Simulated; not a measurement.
What Ce → Lu does to Ce

The parent structure is Ce in the fcc (Cu type) structure (space group Fm-3m, No. 225; a = 4.664 Å).

One thing is altered: every Ce is replaced by Lu, then cell and atoms are relaxed.

The values are results of an electronic-structure code, r2SCAN, PAW, cutoff 500 eV, scalar-relativistic without spin-orbit coupling, not measurements. Settings: 16×16×16 k-points, 0.05 eV Fermi–Dirac smearing, for the changed cell.

```json
{
 "volume_per_atom": "29.08 Å³ (base 25.36 Å³)",
 "density": "9.99 g/cm³ (base 9.17 g/cm³)",
 "lattice_parameter_a": "4.882 Å (base 4.664 Å)",
 "space_group": "Fm-3m (No. 225) (base Fm-3m (No. 225))",
 "shortest_interatomic_distance": "3.452 Å (base 3.298 Å)",
 "band_gap": "zero (base zero)"
}
```

The Ce here is the collapsed, non-magnetic state, akin to α-Ce. Room-temperature γ-Ce, with a localised 4f electron, has a larger volume than Lu, so the growth in volume shown here is not the usual lanthanide trend. Open 4f shells without U are poorly described, and the f state was not checked. No phonon test of stability was made. As relaxed here, Lu is a hypothetical phase, not in the database extracts checked. Starting moments died away, wholly or in part, for the base; another magnetic solution may exist. The final runs are not spin-polarised.
